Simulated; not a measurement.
```xyz
24
Lattice="10.0928 -0.1358 -1.7164 -0.0811 5.1257 -0.0698 0.0058 -0.0722 5.3666" Properties=species:S:1:pos:R:3 pbc="T T T"
Hf     1.3661     2.2082     3.5531
Hf     6.3884     2.2546     2.7415
Hf     3.6603     2.7212     0.8971
Si     8.9153     2.6451     0.0819
Hf     3.5985     4.8230     3.5995
Hf     8.6446     4.6252     2.5483
Hf     1.3216     0.1055     0.9160
Hf     6.5505     0.1829     0.0354
O      0.3150     0.7570     4.5549
O      5.3278     0.9474     3.8099
O      4.7063     4.1300    -0.1061
O      9.6034     3.8184    -0.9669
O      4.6684     3.4422     2.5813
O      9.7249     3.1727     1.5894
O      0.1417     1.5531     1.8329
O      5.3177     1.5160     1.0700
O      2.1945     3.6943     4.7974
O      7.0612     4.0334     3.6092
O      2.7215     1.2389    -0.3027
O      7.8601     1.6522    -0.9025
O      2.6842     1.1264     2.3559
O      7.7099     0.9971     1.6881
O      2.1802     3.7535     2.1054
O      7.5478     3.6146     0.8753
```

Calculation: PBE (plane waves to 420 eV, PAW). Spin–orbit coupling is left out; PBE gaps are too small against experiment. Its k-point mesh 2×4×4, Fermi–Dirac width 0.01 eV.

**Question.** Give the composition and order of this alloy cell, and its volume, bond lengths and gap.

**Answer.** A 24-atom cell of (Hf,Si)O2 started in the monoclinic (baddeleyite) structure, site fractions Hf 0.875, Si 0.125, short-range order -0.14 among the nearest mixed sites of the first mixed sublattice (0 is random, a negative value favours unlike neighbours), space group P1 at the end.
```
Property                                                                                                                                                                                                                            Result
--------------------------------------------------------  --------------------------------------------------------------------------------------------------------------------------------------------------------------------------------
volume per atom                                                                                                                                                                                                                   11.57 Å³
Hf–O bonds (within 1.22 times the sum of covalent radii)                                                                                                                                      2.175 Å on average, from 1.994 to 2.911 (49)
O–Si bonds (within 1.22 times the sum of covalent radii)                                                                                                                                       1.783 Å on average, from 1.718 to 1.855 (5)
check of the structure type                               not passed: over a tenth of the atoms count other neighbours than the ideal type within 1.2 times their shortest bond (scaled by covalent radii), so no mixing enthalpy is given
PBE gap over the mesh and listed points off it                                                                                                                                                                                     4.23 eV
```
